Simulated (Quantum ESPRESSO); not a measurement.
Troubleshooting Quantum ESPRESSO: a failed run on MnO (Fm-3m, 4 atoms in the cell). The aim is a self-consistent single point with DFT, PBE, plane waves, SSSP 1.1.2 efficiency (PBE) pseudopotentials.

Cell that was meant: a = 5.5444 Å, b = 5.5444 Å, c = 5.5444 Å, α = 33.56°, β = 33.56°, γ = 33.56°.

Part of the input:

```fortran
&SYSTEM
 ibrav = 0,
 nat = 4,
 ntyp = 4,
 ecutwfc = 55,
 ecutrho = 440,
 occupations = 'smearing',
```

The program printed (abridged):

```
     This program is part of the open-source Quantum ESPRESSO suite
     for quantum simulation of materials; please cite

 %%%%%%%%%%%%%%%%%%%%%%%%%%%%%%%%%%%%%%%%%%%%%%%%%%%%%%%%%%%%%%%%%%%%%%%%%%%%%%
     Error in routine  card_atomic_species (5010):
     cannot read atomic specie from: ATOMIC_POSITIONS {alat}
 %%%%%%%%%%%%%%%%%%%%%%%%%%%%%%%%%%%%%%%%%%%%%%%%%%%%%%%%%%%%%%%%%%%%%%%%%%%%%%

     stopping ...
```

Problem. Read the log: what does the program object to, and what is the fix?

Solution. The fault is a species count that does not match the list of species. The number of species decides how many lines of the species card are read. The card lists three: Mn1 and Mn2, which are manganese with opposite starting spins, and O. To fix it, make the count match the list. The program stopped before any SCF iteration.

An input that runs soundly differs in these lines (not the only fix; some lines may just follow from the change or write a value another way):
```diff
- ntyp = 4,
+ ntyp = 3,
```

With that input, the run converged in 16 iterations: free energy E − TS -6882.2866 eV; top of the valence band (on the code's own zero) 11.54 eV; gap on the k-point mesh 0.72 eV; pressure -7.74 GPa; size of the cell's spin moment 0.00 μB (DFT, PBE, plane waves, SSSP 1.1.2 efficiency (PBE) pseudopotentials).

On the sound input: the starting cell has typed, rounded lattice constants, without a prior relaxation at this level. Its lattice was rescaled by a random factor within 2.5 % of one. The magnetic order is antiferromagnetic, with moments of about ±4.13 μB on the two Mn sites that cancel over the cell. It was reached from the typed start; others were not searched systematically. With a pressure of about -8 GPa the cell is away from its equilibrium volume at this level.
